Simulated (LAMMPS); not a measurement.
MD from the melt across the composition of Ag (fcc) with a share x of Ag sites Pt; each row has its own temperature.

Model: classical MD, pair style eam, the elements' _u3.eam files (universal-3 set of Foiles, Baskes and Daw) (LAMMPS).

```csv
x,volume,state,enthalpy,self-diffusion coefficient of Ag (not corrected for cell size),T (K)
0.25,19.36 ± 0.01 Å³/atom,liquid,-2.9709 ± 0.0008 eV/atom,(4.53 ± 0.08) × 10^-5 cm²/s,1650
0.5,18.143 ± 0.004 Å³/atom,liquid,-3.6435 ± 0.0004 eV/atom,(4.6 ± 0.2) × 10^-5 cm²/s,1880
0.75,17.329 ± 0.002 Å³/atom,liquid,-4.2962 ± 0.0006 eV/atom,(5.0 ± 0.1) × 10^-5 cm²/s,2120
```

Caution: a run this short can hold a crystal over, or a liquid under, the potential's own melting point, which these runs don't give.

States go by the mean squared displacement: a species diffuses where it passes 1.5 Å², still rises and gives D over 1e-6 cm²/s; a crystal has left its structure where atoms lie 0.35 Å off their sites on average or a cubic box changes its shape by 3 %, or the axial ratios of another lie 8 % off the starting cell's, which the potential's own relaxation can also do.

Errors of D are the spread over four groups of atoms in one short run; a floor of about 5 %, a picked value, is safer.

Errors shown are sampling errors alone.
